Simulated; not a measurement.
Be (Im-3m, No. 229, 1 atom in the cell; start mp-20; high-temperature phase): properties by level of theory

| level (code) | lattice constant a (Å) | cohesive energy (eV/atom) |
|---|---|---|
| PBE | 2.500 | 3.63 |
| PBE-D3(BJ) | 2.448 | ___ |
| r²SCAN | 2.500 | 3.70 |

**Question.** What belongs in the gaps?

**Answer.** 
- PBE-D3(BJ), cohesive energy (eV/atom): 4.00

Caveats: the relaxation could not lower the start's symmetry, so the cell can be a saddle point above a distorted one (PBE, PBE-D3(BJ), r²SCAN). The program's density-functional and Hartree–Fock values are scalar-relativistic unless marked +SOC, with PAW data made under PBE.

The free Be atom is a closed-shell singlet without a moment; its spin–orbit coupling is left out.

The computed numbers hold no vibrational or temperature effects.

A start named mp-… is a Materials Project structure, which need not be a measured phase.
